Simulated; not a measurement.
Take TiB$_{2}$ (space group P6/mmm, No. 191; a = 3.0174 Å, c = 3.1851 Å) as the base. Axes: x lies along a and z along c of the hexagonal cell.

Level of theory: PBEsol, PAW, 420 eV (no SOC).

One change was made to it. Results:

The pressure goes from zero to 44.0 GPa; the shortest interatomic distance drops by 0.073 Å, from 1.742 Å to 1.669 Å; the energy rises by 125 meV/atom; the space group is still P6/mmm (No. 191).

Task: Name the change that was made.
A. 1 GPa uniaxial tension along z
B. uniaxial strain ε_yy = −2.79 %
C. isotropic strain −4.19 %
D. biaxial strain +2.11 %, plane normal [001]

Result: C, isotropic strain −4.19 %. For comparison, the energy relative to the base in the other runs: 1 GPa uniaxial tension along z gives +0.1 meV/atom; uniaxial strain ε_yy = −2.79 % gives +15 meV/atom.

For a metal this mesh is rough: anisotropic stresses are uncertain by several tenths of a GPa, and small strain energies follow. Only the symmetry that the load breaks is released, and stability is untested. The cell may lie outside the range where this phase exists. Run without spin polarisation: TiB2.
